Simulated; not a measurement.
```cif
data_Al2Sc4
_chemical_formula_sum 'Sc4 Al2'
_space_group_name_H-M_alt 'P63/mmc'
_space_group_IT_number 194
_space_group_name_Hall '-P 6c 2c'
_cell_length_a 4.85053
_cell_length_b 4.85053
_cell_length_c 6.08567
_cell_angle_alpha 90.000
_cell_angle_beta 90.000
_cell_angle_gamma 120.000
loop_
_atom_site_label
_atom_site_type_symbol
_atom_site_symmetry_multiplicity
_atom_site_Wyckoff_symbol
_atom_site_fract_x
_atom_site_fract_y
_atom_site_fract_z
_atom_site_occupancy
Sc1 Sc 2 a 0.00000 0.00000 0.00000 1
Sc2 Sc 2 d 0.66667 0.33333 0.25000 1
Al1 Al 2 c 0.33333 0.66667 0.25000 1
```

Sc2Al (P6_3/mmc), PBEsol, DFPT electron-phonon coupling, linearised Boltzmann equation (plane waves, PAW, scalar-relativistic): the phonon-limited resistivity at 300 K is 125 μΩ·cm (x, the basal plane), 125 μΩ·cm (y, the basal plane), 44.2 μΩ·cm (z, c). Third figures are kept for the arithmetic.

### Question
How anisotropic is it, and between which bounds lies a dense polycrystal with random grains and no boundary scattering?

### Answer
Largest over smallest: 2.8. Upper bound, grains in series: (125 + 125 + 44.2)/3 = 98 μΩ·cm. Lower bound, grains side by side: 3/Σ(1/ρ) = 78 μΩ·cm. The best single-crystal direction lies 43 % under the lower bound.

### Question
The current-weighted mean free path is 1.80 nm along x and 2.00 nm along z. How does ρ₀ℓ differ between these directions?

### Answer
x: 125 × 1.80 = 22×10⁻¹⁶ Ω·m²; z: 44.2 × 2.00 = 8.8×10⁻¹⁶ Ω·m², a ratio of 2.5. The size effect in a wire also hangs on the velocities towards its walls, so the isotropic formulas don't carry over to this crystal.

A metal at this level (no band gap). Only scattering by harmonic phonons is included (no impurities, grain boundaries, electron-electron scattering or thermal expansion). Spin-orbit coupling is left out. Values near or above 100 μΩ·cm, or paths under about 2 nm, lie near resistivity saturation, where the Boltzmann equation overshoots. Halving the electron mesh (20x20x16) moves the resistivity by up to 3 % at 300 K, the mean free path by up to 2 %. Smearing 0.20 eV; phonons on a 3x3x3 q mesh, which this run doesn't test.

Computed structure with no diffraction record at hand here (it may be known, metastable or hypothetical): Sc2Al (P6_3/mmc).
